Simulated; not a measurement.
Adsorption energy and surface dipole of Cl on the 1x1 (110) surface of bcc Mo, one in a 2x1 cell, started at the site 'hollow Mo-Mo-Mo', worked from the runs' numbers; total energies count from the potentials' own zero.

These are PBE (plane waves to 420 eV, PAW) values and carry that method's errors.

Slab: 9 atoms, 6.5 Å thick at the start under the adsorbate (thin: gaps and levels are the slab's own); k 6x12x1, smearing 0.1 eV, dipole-corrected; 4 atoms held, the rest relaxed; no symmetry held; no spin, no spin-orbit, no U, no dispersion correction. At the end it is bonded to 3 Mo. In PBE it is, or lies within 0.03 eV of, the lowest of the starts that converged.

```tsv
quantity	value
slab with the adsorbate	-40724.864 eV
clean slab, same cell and mesh	-39643.214 eV
reference, ½ Cl2(g)	-1079.444 eV
area of the cell	14.13 Å²
change of the step from the bottom to the top vacuum level	-0.239 eV
```

**Question.** What is the adsorption energy against this reference?

**Answer.** E(slab + adsorbate) − E(slab) − E(reference) = -2.21 eV, so in this state the adsorbate is more stable than in the reference, at a coverage of 7.08 a nm².
